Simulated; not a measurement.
The reference is ZnInGaO$_{4}$ (space group R3m, No. 160).

```yaml
crystal:
  lattice:
    - [1.67799, 0.96879, 8.70467]
    - [-1.67799, 0.96879, 8.70467]
    - [0.00000, -1.93758, 8.70467]
  atoms:
    - { symbol: In, position: [0.99692, 0.99692, 0.99692] }
    - { symbol: Ga, position: [0.21295, 0.21295, 0.21295] }
    - { symbol: Zn, position: [0.78119, 0.78119, 0.78119] }
    - { symbol: O, position: [0.13648, 0.13648, 0.13648] }
    - { symbol: O, position: [0.87897, 0.87897, 0.87897] }
    - { symbol: O, position: [0.28877, 0.28877, 0.28877] }
    - { symbol: O, position: [0.70472, 0.70472, 0.70472] }
```

Cartesian axes are those of the cell as printed.

Computed with PBE, PAW, 420 eV (without spin-orbit coupling), earlier PAW set.

Strains are applied to the cell and any free atomic positions relax; under biaxial strain the out-of-plane vector relaxes too.

One change was made to it. Results:

The valence-band top at Γ (three highest levels, from the VBM) becomes 0.00, 0.00, -0.69 eV (base: 0.00, 0.00, -0.48 eV); the pressure (mean of the normal stresses, compression positive) goes from zero to 10.37 GPa.

Question: Which change produced these results?
(A) tensor shear ε_xy = −2.74 %
(B) tensor shear ε_xy = −0.50 %
(C) uniaxial strain ε_yy = −2.16 %
(D) biaxial strain −4.77 %, plane normal [001], relaxed out of plane

Answer: D, biaxial strain −4.77 %, plane normal [001], relaxed out of plane. For comparison, the valence-band top at Γ in the other runs: uniaxial strain ε_yy = −2.16 % gives 0.00, -0.06, -0.56 eV; tensor shear ε_xy = −0.50 % gives 0.00, -0.03, -0.50 eV; tensor shear ε_xy = −2.74 % gives 0.00, -0.16, -0.55 eV.

The levels and masses belong to the bands next to the band gap. Whether these cells are dynamically stable was not tested.
